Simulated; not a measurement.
Starting geometry of a relaxation of a model of amorphous Si24O48 on hcp Ti (0001), as a machine-learned potential (CHGNet) left it. It is a model cell: composition and starting density were chosen by hand.

```yaml
crystal:
  lattice:
    - [8.81591, 0.00000, 0.00000]
    - [0.00000, 10.17974, 0.00000]
    - [0.00000, 0.00000, 21.42347]
  atoms:
    - { symbol: Ti, position: [0.24435, 0.11882, 0.00349] }
    - { symbol: Ti, position: [0.02227, 0.33363, 0.00108] }
    - { symbol: Ti, position: [0.22248, 0.56578, 0.98932] }
    - { symbol: Ti, position: [0.11312, 0.81426, 0.91701] }
    - { symbol: Ti, position: [0.58379, 0.04557, 0.02262] }
    - { symbol: Ti, position: [0.19235, 0.37794, 0.89269] }
    - { symbol: Ti, position: [0.55646, 0.62162, 0.99946] }
    - { symbol: Ti, position: [0.34480, 0.84256, 0.01791] }
    - { symbol: Ti, position: [0.94662, 0.07503, 0.97287] }
    - { symbol: Ti, position: [0.57469, 0.34176, 0.94529] }
    - { symbol: Ti, position: [0.87383, 0.56332, 0.98509] }
    - { symbol: Ti, position: [0.83842, 0.84394, 0.00429] }
    - { symbol: Ti, position: [0.01349, 0.16521, 0.11274] }
    - { symbol: Ti, position: [0.16695, 0.41483, 0.12381] }
    - { symbol: Ti, position: [0.01364, 0.67512, 0.10690] }
    - { symbol: Ti, position: [0.17299, 0.92969, 0.12138] }
    - { symbol: Ti, position: [0.36512, 0.17096, 0.12596] }
    - { symbol: Ti, position: [0.50702, 0.41062, 0.09508] }
    - { symbol: Ti, position: [0.34292, 0.65489, 0.12523] }
    - { symbol: Ti, position: [0.50637, 0.90761, 0.13251] }
    - { symbol: Ti, position: [0.69921, 0.17563, 0.12156] }
    - { symbol: Ti, position: [0.83782, 0.42881, 0.11528] }
    - { symbol: Ti, position: [0.67920, 0.67126, 0.11794] }
    - { symbol: Ti, position: [0.82194, 0.93465, 0.13285] }
    - { symbol: Ti, position: [0.17490, 0.10073, 0.23624] }
    - { symbol: Ti, position: [0.99718, 0.33154, 0.23110] }
    - { symbol: Ti, position: [0.16330, 0.59112, 0.23103] }
    - { symbol: Ti, position: [0.01243, 0.85088, 0.24282] }
    - { symbol: Ti, position: [0.50351, 0.07953, 0.24217] }
    - { symbol: Ti, position: [0.33274, 0.34545, 0.22563] }
    - { symbol: Ti, position: [0.50099, 0.57744, 0.23159] }
    - { symbol: Ti, position: [0.33755, 0.82973, 0.23557] }
    - { symbol: Ti, position: [0.82610, 0.08973, 0.25278] }
    - { symbol: Ti, position: [0.65932, 0.33654, 0.21817] }
    - { symbol: Ti, position: [0.83999, 0.57989, 0.22978] }
    - { symbol: Ti, position: [0.68794, 0.83091, 0.24594] }
    - { symbol: Ti, position: [0.03030, 0.17136, 0.35167] }
    - { symbol: Ti, position: [0.16837, 0.43098, 0.35467] }
    - { symbol: Ti, position: [0.99032, 0.66447, 0.34097] }
    - { symbol: Ti, position: [0.21315, 0.95729, 0.34322] }
    - { symbol: Ti, position: [0.32650, 0.23130, 0.37444] }
    - { symbol: Ti, position: [0.53625, 0.41520, 0.42680] }
    - { symbol: Ti, position: [0.33754, 0.66244, 0.34447] }
    - { symbol: Ti, position: [0.51518, 0.88921, 0.35251] }
    - { symbol: Ti, position: [0.61519, 0.13492, 0.37683] }
    - { symbol: Ti, position: [0.78435, 0.36993, 0.33997] }
    - { symbol: Ti, position: [0.66657, 0.64453, 0.36131] }
    - { symbol: Ti, position: [0.86220, 0.91261, 0.36187] }
    - { symbol: Si, position: [0.67133, 0.90600, 0.48737] }
    - { symbol: Si, position: [0.58458, 0.86120, 0.93970] }
    - { symbol: Si, position: [0.15227, 0.85879, 0.45234] }
    - { symbol: Si, position: [0.08915, 0.36547, 0.61575] }
    - { symbol: Si, position: [0.69909, 0.92484, 0.72350] }
    - { symbol: Si, position: [0.31718, 0.32620, 0.51176] }
    - { symbol: Si, position: [0.00542, 0.12544, 0.53838] }
    - { symbol: Si, position: [0.63591, 0.56654, 0.53290] }
    - { symbol: Si, position: [0.61694, 0.22849, 0.70288] }
    - { symbol: Si, position: [0.38355, 0.71629, 0.91874] }
    - { symbol: Si, position: [0.84157, 0.35820, 0.79499] }
    - { symbol: Si, position: [0.17904, 0.09180, 0.45434] }
    - { symbol: Si, position: [0.44219, 0.73575, 0.55538] }
    - { symbol: Si, position: [0.10235, 0.38154, 0.76351] }
    - { symbol: Si, position: [0.21552, 0.82772, 0.66951] }
    - { symbol: Si, position: [0.79473, 0.91577, 0.87302] }
    - { symbol: Si, position: [0.69451, 0.23853, 0.48062] }
    - { symbol: Si, position: [0.88792, 0.59736, 0.57347] }
    - { symbol: Si, position: [0.39768, 0.21166, 0.81980] }
    - { symbol: Si, position: [0.29190, 0.64421, 0.78880] }
    - { symbol: Si, position: [0.93252, 0.84614, 0.66407] }
    - { symbol: Si, position: [0.76812, 0.22359, 0.88128] }
    - { symbol: Si, position: [0.64719, 0.62036, 0.76800] }
    - { symbol: Si, position: [0.55787, 0.34737, 0.56049] }
    - { symbol: O, position: [0.14408, 0.21912, 0.93882] }
    - { symbol: O, position: [0.00584, 0.79237, 0.41105] }
    - { symbol: O, position: [0.30058, 0.81006, 0.40282] }
    - { symbol: O, position: [0.67292, 0.82654, 0.41672] }
    - { symbol: O, position: [0.05808, 0.20916, 0.60249] }
    - { symbol: O, position: [0.46559, 0.58971, 0.79112] }
    - { symbol: O, position: [0.77692, 0.29155, 0.72974] }
    - { symbol: O, position: [0.56995, 0.29229, 0.63686] }
    - { symbol: O, position: [0.43853, 0.44931, 0.01152] }
    - { symbol: O, position: [0.37582, 0.01156, 0.06792] }
    - { symbol: O, position: [0.29679, 0.39769, 0.43731] }
    - { symbol: O, position: [0.83981, 0.26064, 0.95463] }
    - { symbol: O, position: [0.15189, 0.96029, 0.96819] }
    - { symbol: O, position: [0.75433, 0.50798, 0.80457] }
    - { symbol: O, position: [0.68944, 0.50255, 0.94874] }
    - { symbol: O, position: [0.48763, 0.26308, 0.75620] }
    - { symbol: O, position: [0.98820, 0.48948, 0.29244] }
    - { symbol: O, position: [0.32500, 0.50063, 0.28684] }
    - { symbol: O, position: [0.17962, 0.51368, 0.80220] }
    - { symbol: O, position: [0.21197, 0.41539, 0.56251] }
    - { symbol: O, position: [0.02969, 0.50366, 0.05733] }
    - { symbol: O, position: [0.49969, 0.86978, 0.51793] }
    - { symbol: O, position: [0.01010, 0.71657, 0.97773] }
    - { symbol: O, position: [0.14549, 0.38044, 0.68911] }
    - { symbol: O, position: [0.98621, 0.85673, 0.08323] }
    - { symbol: O, position: [0.87766, 0.70869, 0.63136] }
    - { symbol: O, position: [0.67357, 0.49711, 0.28306] }
    - { symbol: O, position: [0.82252, 0.11510, 0.34986] }
    - { symbol: O, position: [0.42260, 0.06790, 0.32916] }
    - { symbol: O, position: [0.93714, 0.45547, 0.60728] }
    - { symbol: O, position: [0.04389, 0.47897, 0.93475] }
    - { symbol: O, position: [0.49967, 0.74246, 0.07740] }
    - { symbol: O, position: [0.20939, 0.27284, 0.80565] }
    - { symbol: O, position: [0.65647, 0.56731, 0.45090] }
    - { symbol: O, position: [0.54815, 0.30955, 0.34848] }
    - { symbol: O, position: [0.72661, 0.93319, 0.80014] }
    - { symbol: O, position: [0.64539, 0.07013, 0.69712] }
    - { symbol: O, position: [0.52540, 0.73046, 0.29376] }
    - { symbol: O, position: [0.64664, 0.06714, 0.46808] }
    - { symbol: O, position: [0.17954, 0.26777, 0.29294] }
    - { symbol: O, position: [0.42138, 0.33005, 0.87892] }
    - { symbol: O, position: [0.19755, 0.26091, 0.06588] }
    - { symbol: O, position: [0.25019, 0.74898, 0.84543] }
    - { symbol: O, position: [0.87280, 0.21991, 0.50661] }
    - { symbol: O, position: [0.80626, 0.05700, 0.04720] }
    - { symbol: O, position: [0.87333, 0.07654, 0.87879] }
    - { symbol: O, position: [0.24672, 0.71003, 0.72296] }
    - { symbol: O, position: [0.30983, 0.77144, 0.60667] }
```

Calculation: PBE, scalar-relativistic without spin-orbit coupling (plane waves to 420 eV, PAW). Sampling: a 2×2×1 Γ-centred mesh; Fermi-Dirac width 0.1 eV; no spin polarisation. The cell may change along c alone.

Bonds are counted up to Ti-Ti 3.12 Å, Ti-Si 2.78 Å, Ti-O 2.50 Å, Si-Si 2.60 Å, Si-O 2.00 Å, O-O 1.58 Å. Two cations that share two anions don't count as bonded, nor two that share one unless they lie closer than Ti-Ti 3.04 Å, Ti-Si 2.71 Å, Si-Si 2.38 Å.

Question: What does the relaxation do?

Answer: The energy falls by 120 meV/atom in 66 steps, and the largest force component goes from 1.32 to 0.029 eV/Å. The run converged. The volume changes by -8.5 %, to 1758.7 Å³ (the energy change holds a step of up to some meV/atom where a fresh plane-wave basis is taken at the new cell). Stress components of up to 1.7 GPa stay. Mean coordination at one set of cut-offs (metal atoms count anions alone where O, N, F or Cl are present; crystal and film together): Ti 2.46 to 2.56, Si 3.75 to 3.79, O 3.48 to 3.58.

Question: How do the atoms move (Å, apart from the cell's own change and a common shift)?

Answer: 
| atom | dx | dy | dz |
|---|---|---|---|
| Ti5 | 1.34 | 1.16 | 0.20 |
| Si69 | -0.62 | 0.53 | -1.53 |
| Ti10 | -1.05 | 1.14 | 0.24 |
| O98 | 0.31 | 0.37 | -1.47 |
| Si71 | -0.52 | -0.52 | -1.15 |
| Ti1 | 1.02 | -0.12 | -0.84 |
| Ti46 | 0.72 | 0.61 | 0.91 |
| Ti7 | 0.36 | 0.96 | -0.71 |
| O81 | -0.69 | 0.46 | 0.89 |
| Si50 | 0.21 | 1.11 | 0.40 |
| O117 | 1.13 | -0.04 | -0.15 |
| O106 | -1.04 | 0.24 | -0.35 |
| Si66 | -0.24 | 0.04 | -1.08 |
| Si51 | 0.76 | -0.02 | 0.68 |
| O119 | -0.94 | -0.05 | -0.22 |
| O86 | -0.50 | -0.25 | -0.75 |
| O78 | -0.44 | -0.10 | -0.81 |
| O74 | 0.67 | 0.23 | 0.58 |
| O107 | -0.38 | -0.41 | -0.70 |
| O108 | 0.51 | -0.56 | -0.38 |
| Ti20 | 0.32 | 0.24 | -0.73 |
| Ti9 | 0.55 | -0.03 | -0.61 |
| Ti39 | 0.36 | -0.04 | 0.73 |
| Ti21 | -0.21 | -0.12 | 0.74 |
| Ti48 | 0.41 | -0.13 | 0.61 |
| O120 | 0.44 | -0.15 | 0.58 |
| O88 | -0.20 | -0.68 | 0.20 |
| Ti42 | 0.20 | -0.09 | -0.71 |
| O101 | 0.20 | -0.19 | 0.68 |
| Ti34 | 0.20 | 0.01 | 0.69 |
| O102 | -0.11 | 0.32 | -0.63 |
| O77 | -0.70 | 0.13 | -0.03 |
| Si53 | 0.04 | -0.56 | -0.40 |
| O109 | -0.32 | -0.58 | -0.10 |
| O85 | 0.45 | 0.05 | -0.48 |
| Si57 | -0.26 | -0.60 | 0.05 |
| Si64 | 0.57 | -0.07 | -0.31 |
| O99 | 0.17 | 0.02 | 0.62 |
| O75 | 0.53 | 0.18 | 0.32 |
| O79 | -0.23 | -0.60 | -0.04 |
| Si58 | -0.30 | -0.48 | -0.21 |
| O100 | 0.14 | -0.46 | 0.35 |
| O80 | -0.41 | -0.42 | 0.06 |
| Si68 | -0.40 | -0.13 | -0.41 |
| O116 | 0.12 | 0.13 | -0.56 |
| Ti47 | 0.44 | 0.29 | 0.24 |
| Si49 | -0.03 | 0.35 | 0.41 |
| Si52 | -0.40 | 0.08 | -0.33 |
| O94 | 0.05 | 0.23 | 0.46 |
| Ti37 | -0.13 | 0.13 | 0.48 |
| Si63 | -0.29 | -0.16 | -0.38 |
| Si56 | -0.46 | 0.01 | -0.21 |
| O92 | -0.19 | -0.35 | -0.28 |
| Ti18 | 0.09 | -0.07 | 0.47 |
| O83 | 0.41 | -0.23 | -0.09 |
| O76 | 0.20 | 0.25 | 0.35 |
| Si60 | 0.18 | -0.01 | 0.44 |
| Si67 | -0.36 | -0.12 | 0.28 |
| O96 | -0.38 | 0.17 | -0.23 |
| Si59 | -0.40 | -0.11 | -0.21 |
| Ti3 | -0.35 | 0.15 | 0.24 |
| Ti43 | 0.29 | 0.04 | 0.34 |
| O90 | 0.27 | -0.02 | 0.35 |
| Ti33 | 0.22 | -0.28 | 0.24 |
| O118 | -0.14 | 0.05 | -0.41 |
| O87 | -0.29 | 0.28 | 0.12 |
| Ti28 | -0.11 | -0.26 | 0.31 |
| O104 | 0.11 | -0.01 | -0.40 |
| O82 | -0.40 | 0.00 | -0.11 |
| Ti13 | -0.13 | 0.14 | 0.36 |
| Ti8 | 0.04 | 0.08 | -0.39 |
| O89 | 0.25 | 0.16 | 0.27 |
| Ti15 | -0.03 | -0.13 | 0.36 |
| O91 | -0.34 | -0.08 | -0.10 |
| Ti29 | -0.26 | -0.05 | 0.24 |
| Ti30 | 0.15 | -0.12 | 0.30 |
| O97 | 0.19 | -0.15 | 0.24 |
| Si62 | -0.30 | -0.12 | -0.11 |
| O103 | -0.33 | -0.07 | 0.03 |
| Si70 | -0.27 | -0.16 | 0.10 |
| Ti11 | -0.24 | -0.06 | 0.21 |
| Si54 | 0.08 | -0.31 | -0.02 |
| Ti41 | -0.03 | -0.32 | -0.02 |
| Ti35 | 0.13 | 0.04 | 0.29 |
| Ti45 | 0.24 | 0.13 | -0.17 |
| Ti26 | 0.09 | 0.09 | 0.29 |
| Si55 | -0.29 | -0.08 | -0.07 |
| Ti22 | 0.01 | -0.12 | 0.28 |
| O111 | -0.04 | 0.26 | 0.16 |
| Ti38 | 0.10 | 0.03 | 0.28 |
| Ti40 | 0.07 | -0.23 | 0.17 |
| O114 | -0.23 | -0.09 | 0.17 |
| O84 | 0.18 | -0.23 | -0.03 |
| O105 | -0.25 | -0.10 | -0.10 |
| Ti24 | 0.22 | 0.19 | -0.01 |
| O115 | 0.01 | -0.18 | -0.22 |
| Ti27 | 0.17 | 0.06 | 0.21 |
| O113 | -0.23 | 0.15 | 0.02 |
| Ti36 | -0.07 | 0.05 | -0.26 |
| Ti6 | -0.14 | 0.23 | -0.02 |
| Ti16 | 0.20 | -0.16 | 0.09 |
| Si65 | -0.02 | 0.27 | 0.01 |
| Ti32 | 0.25 | -0.06 | 0.00 |
| O93 | -0.12 | -0.08 | 0.21 |
| O112 | -0.07 | -0.02 | 0.24 |
| Ti44 | 0.22 | -0.06 | 0.11 |
| Si61 | -0.21 | 0.12 | 0.02 |
| Ti14 | 0.20 | 0.06 | 0.10 |
| Ti12 | 0.18 | 0.13 | -0.01 |
| Ti19 | 0.15 | 0.12 | -0.07 |
| Si72 | -0.05 | -0.03 | 0.19 |
| Ti17 | -0.19 | -0.04 | -0.03 |
| Ti4 | -0.15 | -0.04 | -0.12 |
| O110 | 0.16 | -0.01 | 0.06 |
| Ti31 | 0.16 | -0.04 | 0.05 |
| Ti25 | -0.09 | -0.05 | 0.12 |
| Ti2 | 0.05 | -0.06 | 0.13 |
| O95 | -0.06 | -0.10 | 0.09 |
| O73 | 0.09 | 0.07 | 0.02 |
| Ti23 | 0.06 | 0.02 | 0.02 |
